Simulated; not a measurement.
Sn on the Al site in wurtzite AlN (start: the Al site; 96-site cell, 2×2×2 shifted sampling). The numbers are results of PBE, PAW (plane waves to 420 eV), not measurements. Total energies of the localised charge states, counted from that of charge +1, and their image corrections (point charge with alignment); the host's valence-band maximum lies at 6.942 eV on the cells' energy zero and its gap is 4.03 eV.

```csv
charge,moment (μB),E − E(first) (eV),correction (eV)
+1,not spin-polarised,0.000,0.429
0,1.0,10.896,0.000
−1,not spin-polarised,21.142,-0.037
```

Problem. Derive the transition levels above the valence-band maximum and say which of them are thermodynamic.

Solution. A level is the Fermi energy at which two charges have equal formation energy: ε(q/q′) = [E(q′) + corr(q′) − E(q) − corr(q)] / (q − q′) − E_VBM.
ε(+1/0) = [(10.896 + 0.000) − (0.000 + 0.429)] / 1 − 6.942 = 3.52 eV
ε(0/−1) = [(21.142 + -0.037) − (10.896 + 0.000)] / 1 − 6.942 = 3.27 eV
Charge 0 lies above the lower envelope where its neighbours cross, so the level that counts is ε(+1/−1) = [(21.142 + -0.037) − (0.000 + 0.429)] / 2 − 6.942 = 3.40 eV.
Thermodynamic levels at least 0.1 eV inside the gap: (+1/−1) at 3.40 eV. They hold to tenths of an eV in this cell. Only the charges listed were compared. Flagged in the runs: a host whose relaxation on this sampling wasn't shown to rest, a strain field that reaches the edge of the cell.
